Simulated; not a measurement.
Inside the gap of an insulator the Bloch states are evanescent, with a wavenumber k + iκ along the transport direction.

Data:

```
KNbO3
1.0
    4.11029     0.00000     0.00000
    0.00000     5.67520     0.00000
    0.00000     2.83760     2.83760
K Nb O
1 1 3
Direct
  0.50005   0.50000   0.00000
  0.98508   0.00000   0.00000
  0.02586   0.50000   0.50000
  0.02586   0.00000   0.50000
  0.52835   0.00000   0.00000
```

Space group of this cell: P4mm. The cell is taken as given; by r2SCAN its mean pressure is -4.5 GPa.

Transport runs along the normal of the first two printed cell vectors, the (110) plane of the conventional cell.

No gap correction and no spin-orbit coupling; mid-gap values are interpolated between computed energies.

Estimate the band gap and the smallest decay constant κ at mid-gap that the program with r2SCAN returns for this system.

Gap 1.93 eV on a 8×10×10 mesh; κ = 0.216 1/Å, at the zone centre.
